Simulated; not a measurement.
(AlAs)14/(GaAs)4 zinc blende (110) superlattice on AlAs

A (110) superlattice of 14 layers of AlAs and 4 of GaAs (both in the zinc blende type), in-plane lattice that of AlAs; the cell holds Al14As18Ga4. Offsets are the edge of GaAs less that of AlAs.

Levels used, each named beside its values: PBE (plane waves to 420 eV, PAW); HSE06 (plane waves to 420 eV, PAW); HSE06 with spin-orbit coupling (plane waves to 420 eV, PAW). Geometries and values that name no level are of the first. Values not marked SOC have no spin–orbit coupling; PBE gaps are too small against experiment. Its k-point mesh 8×6×1, Fermi–Dirac width 0.01 eV. HSE06 ran on meshes of its own (4×3×1, 5×4×5, 4×3×4); its edges and gaps are taken over the mesh and over extra points off it, mostly where PBE has its edges.

- period: 36.49 Å
- in-plane lattice vector: 4.051 Å
- strain of bulk GaAs held on this lattice, in plane and along the normal: -0.28 and -0.32 %, then +0.16 %
- PBE gap of the superlattice over the mesh and listed points off it: 1.04 eV
- HSE06 gap of the superlattice over the mesh and listed points off it: 1.84 eV
- HSE06+SOC gap of the superlattice over the mesh and listed points off it: 1.78 eV
- valence offset, GaAs less AlAs (PBE): +0.46 eV
- conduction offset, GaAs less AlAs (PBE): -0.86 eV
- valence offset, GaAs less AlAs (HSE06 edges on the PBE line-up): +0.50 eV
- conduction offset, GaAs less AlAs (HSE06 edges on the PBE line-up): -0.60 eV
- valence offset with the HSE06 line-up: +0.51 eV
- conduction offset with the HSE06 line-up: -0.60 eV
- valence offset (HSE06+SOC): +0.52 eV
- conduction offset (HSE06+SOC): -0.58 eV

```
CELL_PARAMETERS angstrom
      4.05122     0.00000     0.00000
      0.00000     5.72716     0.00000
      0.00000     0.00000    36.49258
ATOMIC_POSITIONS crystal
  Al 0.00000 0.00019 0.99991
  As 0.50000 0.24920 0.99996
  Al 0.50000 0.49991 0.05537
  As 0.00000 0.74976 0.05539
  Al 0.00000 0.99982 0.11089
  As 0.50000 0.24972 0.11088
  Al 0.50000 0.49983 0.16638
  As 0.00000 0.74980 0.16639
  Al 0.00000 0.99987 0.22188
  As 0.50000 0.24985 0.22189
  Al 0.50000 0.49990 0.27738
  As 0.00000 0.74987 0.27739
  Al 0.00000 0.99991 0.33289
  As 0.50000 0.24988 0.33289
  Al 0.50000 0.49991 0.38839
  As 0.00000 0.74988 0.38839
  Al 0.00000 0.99990 0.44389
  As 0.50000 0.24987 0.44388
  Al 0.50000 0.49987 0.49939
  As 0.00000 0.74985 0.49939
  Al 0.00000 0.99983 0.55489
  As 0.50000 0.24980 0.55488
  Al 0.50000 0.49982 0.61038
  As 0.00000 0.74972 0.61040
  Al 0.00000 0.99991 0.66590
  As 0.50000 0.24976 0.66588
  Al 0.50000 0.50019 0.72136
  As 0.00000 0.74920 0.72132
  Ga 0.00000 0.00024 0.77704
  As 0.50000 0.25135 0.77695
  Ga 0.50000 0.50024 0.83279
  As 0.00000 0.75067 0.83275
  Ga 0.00000 0.00024 0.88848
  As 0.50000 0.25067 0.88852
  Ga 0.50000 0.50024 0.94423
  As 0.00000 0.75135 0.94432
```
